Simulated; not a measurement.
Consider Hf in the hcp (Mg type) structure (space group P6_3/mmc, No. 194; a = 3.159 Å, c = 5.000 Å).

The change: full substitution Hf → Lu, then cell and atoms are relaxed.

Levels (PAW): PBEsol (420 eV, scalar-relativistic without spin-orbit coupling); PBEsol+SOC (420 eV, noncollinear with spin-orbit coupling).

The geometry is relaxed with PBEsol.

- PBEsol pressure = 0.0 GPa

Problem. How does going to PBEsol+SOC change the pressure?

Solution. The pressure goes from zero to -0.4 GPa.

Single points use the geometry relaxed with PBEsol. The spin-orbit shifts are approximate. Whether these cells are dynamically stable was not tested. The runs without spin-orbit coupling are not spin-polarised.
